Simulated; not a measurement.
The starting structures come from a database of crystals and need not be the phases stable at ambient conditions.

 Where the default PAW files enter, the runs use the earlier of the program's two default sets.

# Evanescent states of AlAs (P6_3mc, wurtzite, not sure to be the ambient phase, 4 atoms a cell, 22.8 Å³ an atom) along the normal of (001)

These are PBEsol (plane waves, PAW) values and carry that method's errors.

No gap correction and no spin-orbit coupling.

Energies count from the valence-band top; κ is the least over a 12×12 mesh across the current.

| E (eV) | κ (1/Å) | where |
|---|---|---|
| 0.04 | 0.059 | Γ |
| 0.14 | 0.072 | Γ |
| 0.23 | 0.081 | Γ |
| 0.32 | 0.089 | Γ |
| 0.41 | [?] | Γ |
| 0.49 | [?] | Γ |
| 0.58 | [?] | Γ |
| 0.68 | [?] | Γ |
| 0.77 | [?] | Γ |
| 0.85 | [?] | Γ |
| 0.94 | [?] | Γ |
| 1.03 | [?] | Γ |
| 1.12 | [?] | Γ |
| 1.22 | [?] | Γ |
| 1.30 | 0.101 | Γ |
| 1.40 | 0.097 | Γ |
| 1.49 | 0.080 | off Γ |
| 1.57 | 0.049 | off Γ |

Question: Fill in the missing entries.

Answer: 
- 0.41, κ (1/Å): 0.095
- 0.49, κ (1/Å): 0.099
- 0.58, κ (1/Å): 0.103
- 0.68, κ (1/Å): 0.106
- 0.77, κ (1/Å): 0.108
- 0.85, κ (1/Å): 0.109
- 0.94, κ (1/Å): 0.109
- 1.03, κ (1/Å): 0.108
- 1.12, κ (1/Å): 0.107
- 1.22, κ (1/Å): 0.105
